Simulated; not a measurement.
Abridged output:

```
Pseudopotential: Al, paw, valence charge 3
Pseudopotential: Os, paw, valence charge 16
Crystal: 6 atoms, lattice volume = 85.593 Å³
Basis set: ecut = 420 eV, 1673 PW (Γ), exchange–correlation on 72×72×90 points (8 copies of the dense FFT grid, shifted against one another)
Bands: 28, of which v1, the nominal top of the filled ones, is band 22 counted from 1 (21 counted from 0)
Symmetry: 4 space group operations
k-points: 554 of 2048
Functional: x = pbesol(κ = 0.804, μ = 0.12345679012345678), c = pbesol(β = 0.046)
SCF iter   1: F=—  HF=-24602.179456 eV  |F-HF|=—  |Δ(HF+E_count)|=         —  Δρ=9.86e-3  dr2=8.40e-2  ethr=1.77e-3  ⟨swp⟩=7.5  Hψ=76319  notcnv=0  defer=10
SCF iter   2: F=—  HF=-24602.164509 eV  |F-HF|=—  |Δ(HF+E_count)|=   1.49e-2  Δρ=5.18e-3  dr2=2.97e-2  ethr=1.91e-4  ⟨swp⟩=1.0  Hψ=19956  notcnv=0  defer=34
SCF 1 converged in 8 iterations: F = -24602.156955 eV  dr2 = 6.09e-11
SCF converged after 8 iterations
Free energy (F): -24602.156955 eV
Internal energy: -24602.139306 eV  (E = F + TS)
E sigma→0 (E₀):  -24602.148130 eV
Entropy (-TS):   -0.017649 eV (-2.941 meV/atom)
Fermi energy:    14.373512 eV
--- Forces (eV/Å), atoms counted from 1 ---
  atom   1  Al    -0.00039035    -0.00000000     0.00005348
  atom   2  Al     0.00039035     0.00000000    -0.00005348
  atom   3  Al     0.00002596    -0.00000000    -0.00057980
  atom   4  Al    -0.00002596     0.00000000     0.00057980
  atom   5  Os    -0.00050949     0.00000000     0.00026021
  atom   6  Os     0.00050949    -0.00000000    -0.00026021
--- Stress (GPa, compression-positive) ---
        0.002329       0.000000       0.000099
        0.000000      -0.000540      -0.000000
        0.000099      -0.000000       0.000296
  P = ⅓ Tr σ = 0.0007 GPa (0.007 kbar)
```

Problem. What was computed, and what are the main results?

Solution. Al2Os, 6 atoms in the cell, with the program, PBEsol, PAW, cutoff 420 eV, scalar-relativistic without spin-orbit coupling. The last SCF converged to F = -24602.156955 eV, or -4100.3595 eV per atom, at a pressure of 0.00 GPa. The total energy compares only with runs of the same code, potentials and settings.

Spin-orbit coupling, missing from the scalar runs, can matter with Os. Stability against distortions was not tested. All final runs are without spin polarisation. The cell was made from OsSi2 by this change: Si → Al; the result is a hypothetical phase, not in the database extracts checked.
